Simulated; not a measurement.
hcp Ti (0 0 1) on corundum In2O3 (0 0 1), one O vacancy in the substrate about 2 Å from each interface (film strained to the substrate, started from cuts of the bulks and a machine-learned relaxation)

A periodic stack without vacuum, hcp Ti (0 0 1) on corundum In2O3 (0 0 1), one O vacancy in the substrate about 2 Å from each interface (film strained to the substrate, started from cuts of the bulks and a machine-learned relaxation): substrate slab In12O16, film Ti16, surface cells [[0, 1], [-1, 0]] and [[-2, -2], [0, -2]], film strained by -5.1 and -5.1 %, outermost planes In/In and Ti/Ti as cut, which need not be the usual terminations and can put a slab off its formula.

The start was prepared with a machine-learned potential, and the result is one local minimum, with the in-plane cell held and forces under 0.04 eV/Å; the film can end far from its bulk form.

Method: PBE (plane waves to 420 eV, PAW). Spin–orbit coupling is left out; the runs are not spin-polarised; PBE gaps are too small against experiment. Its k-point mesh 6×6×1, Fermi–Dirac width 0.05 eV.

interface area: 26.9 Å²
period: 26.14 Å
gaps between the outermost planes at the two interfaces: 0.86 and 0.83 Å
In–Ti contacts across the interfaces within 1.22 times the sum of covalent radii: 16, mean 3.15 Å
O–Ti contacts across the interfaces within 1.22 times the sum of covalent radii: 4, mean 1.81 Å

```xyz
44
Lattice="5.5757 -0.0001 0.0123 2.7878 4.8285 0.0482 2.3787 1.0279 26.1586" Properties=species:S:1:pos:R:3 pbc="T T T"
In     5.3622     3.4778     3.0119
In     8.3774     5.1608     3.9659
In     3.6695     1.5051     0.7903
In     2.4361     1.6729     5.2593
O      4.4997     1.6119     2.6708
O      6.3087     4.5308     4.6181
O      6.9053     3.5899     1.5757
O      3.7362     3.3390     4.6638
O      4.0656     4.6510     1.8119
In     8.0469     4.8989     7.9826
In     2.4909     1.6806     8.5488
In     5.2662     3.3500     6.2827
In     5.2711     3.2278    10.2597
O      3.2991     3.4659     9.4889
O      7.2350     3.1138     7.0571
O      6.0921     1.4800     9.4447
O      4.4448     5.0990     7.0953
O      6.3842     4.9452     9.6170
O      4.1509     1.6354     6.9295
In     2.1634     1.4007    12.5198
In     5.1638     3.0921    13.5440
In     8.0978     4.8998    11.2638
In     6.8258     5.0894    15.7585
O      5.9912     4.9731    13.8792
O      3.6056     2.9911    14.9739
O      4.2335     2.0405    11.9237
O      6.4224     1.9298    14.7792
O      6.7980     3.2418    11.8884
Ti     7.8492     5.0408    18.2455
Ti     6.4269     2.1553    16.5946
Ti     5.0689     5.0264    18.1625
Ti     3.6162     2.9774    16.7569
Ti     5.0391     2.6204    19.4505
Ti     6.4436     5.0281    20.6398
Ti     7.8201     2.5804    19.4442
Ti     9.2339     5.0122    20.6708
Ti     7.8250     4.9843    23.2617
Ti     6.4212     2.5733    22.0753
Ti    10.6201     5.0235    23.2826
Ti     9.2065     2.5905    22.0549
Ti     5.0127     2.5610    24.4699
Ti     6.4369     5.4671    26.1419
Ti     7.7982     2.5774    24.5521
Ti     9.2502     4.6390    25.9516
```
